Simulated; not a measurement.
**What biaxial strain −1.25 %, plane normal [111], relaxed out of plane does to GaP**

The parent structure is GaP in the zinc blende structure (space group F-43m, No. 216; a = 5.439 Å). Axes: x, y, z lie along the cube axes.

Perturbation: compressive biaxial strain of 1.25 % in the plane normal to [111], as in epitaxy on a mismatched substrate; the out-of-plane cell vector and the atoms relax.

Calculations: unnamed code, PBEsol, PAW, cutoff 420 eV, scalar-relativistic without spin-orbit coupling. Γ-centred 11×11×11 mesh, Fermi–Dirac width 0.05 eV.

```json
[
 {"quantity": "space group", "base": "F-43m (No. 216)", "changed": "R3m (No. 160)", "shift": "–"},
 {"quantity": "shortest interatomic distance", "base": "235.5 pm", "changed": "233.6 pm", "shift": "-1.9 pm"},
 {"quantity": "energy relative to the base (free energy F)", "base": "0 meV/atom", "changed": "+3.9 meV/atom", "shift": "+3.9 meV/atom"},
 {"quantity": "pressure (mean of the normal stresses, compression positive)", "base": "0.0 kbar", "changed": "17.1 kbar", "shift": "+17.1 kbar"},
 {"quantity": "band gap", "base": "1.45 eV", "changed": "1.35 eV", "shift": "-0.108 eV"},
 {"quantity": "gap character", "base": "–", "changed": "indirect, Γ → F–Γ (13 % along)", "shift": "–"},
 {"quantity": "valence-band top at Γ (three highest levels, from the VBM)", "base": "0.00, 0.00, 0.00 eV", "changed": "0.00, 0.00, -0.16 eV", "shift": "–"},
 {"quantity": "valley order (the lowest conduction-band minima on the path, energy above the VBM, named in the base's zone)", "base": "a point along ⟨100⟩, about 1.0 Å⁻¹ from Γ 1.45 eV; L along ⟨111⟩ 1.60 eV; Γ 1.80 eV", "changed": "a point along [100], about 1.0 Å⁻¹ from Γ 1.35 eV; L along [1-11] 1.54 eV; L along [111] 1.80 eV; Γ 1.88 eV", "shift": "–"},
 {"quantity": "out-of-plane strain", "base": "–", "changed": "+0.59 %", "shift": "–"},
 {"quantity": "ratio −ε⊥/ε∥", "base": "–", "changed": "0.47", "shift": "–"},
 {"quantity": "mean in-plane stress (compression positive)", "base": "–", "changed": "+2.6 GPa", "shift": "–"}
]
```

No phonon test of stability was made. Labels are those of the standard path for the cell's own space group.
